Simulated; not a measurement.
**CuI under load (space group P4/nmm): band-edge transport data**

Input:

```
CuI
1.0
    3.89497     0.00000     0.00000
    0.00000     3.89497     0.00000
    0.00000     0.00000     6.22426
Cu I
2 2
Direct
  0.50000   0.50000   0.00000
  0.00000   0.00000   0.00000
  0.50000   0.00000   0.27893
  0.00000   0.50000   0.72107
```

Calculation: PBEsol+D3BJ with spin-orbit coupling, rigid bands (plane waves, PAW). Condition of this run: uniaxial stress zz = -1 GPa (compression positive) (the target of the relaxation). Geometry: cell and atoms relaxed with PBEsol+d3bj, then loaded as said.

```
Quantity                                                                  Value
--------------------------------------------  ---------------------------------
band gap                                                                1.23 eV
electron conductivity mass (300 K, dilute)    0.181 (x), 0.181 (y), 0.23 (z) mₑ
hole conductivity mass (300 K, dilute)          0.34 (x), 0.34 (y), 0.70 (z) mₑ
effective density of states N_c (300 K)                             2.2e18 cm⁻³
effective density of states N_v (300 K)                             6.3e18 cm⁻³
density-of-states mass, electrons                                      0.194 mₑ
density-of-states mass, holes                                           0.40 mₑ
Seebeck coefficient, n-type 1e19 cm⁻³, 300 K                          -111 μV/K
Seebeck coefficient, p-type 1e19 cm⁻³, 300 K                           186 μV/K
```

Rigid bands; masses and Seebeck coefficients take one relaxation time τ for all states and one kind of carrier; polarons and phonon drag are left out. Geometry: cell and atoms relaxed with PBEsol+D3(BJ).

PBEsol with a dispersion correction tends to overbind, so the cell can come out too short. Semilocal functionals such as PBEsol also usually underestimate band gaps.
